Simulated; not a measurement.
## HfC under a change: tensor shear ε_xy = +3.17 %

Consider HfC in the rock salt structure (space group Fm-3m, No. 225; a = 4.6514 Å; relaxed with 0.1 eV smearing). Axes: x, y, z lie along the cube axes.

The change: tensor shear ε_xy = +3.17 % (engineering shear γ = 0.0634); the atoms relax in the strained cell.

Calculations: PBE, without spin-orbit coupling. k-mesh 21×21×21 (Γ-centred); smearing 0.1 eV (Fermi–Dirac).

The volume per atom stays essentially unchanged (from 12.58 Å³ to 12.57 Å³) and the space group changes from Fm-3m (No. 225) to Immm (No. 71). The energy goes up by 27 meV/atom and the pressure goes from zero to 0.2 GPa. The band gap remains zero and the stress (xx, yy, zz, yz, xz, xy; compression positive) is (0.4, 0.4, -0.1, 0.0, 0.0, -10.8) GPa.

Final structure:

```xyz
2
Lattice="0.0737 2.3257 2.3257 2.3257 0.0737 2.3257 2.3994 2.3994 0.0000" Properties=species:S:1:pos:R:3 pbc="T T T"
C      0.0000     0.0000     0.0000
Hf     2.3994     2.3994     2.3257
```

No symmetry-breaking start was tried, so stability is untested.
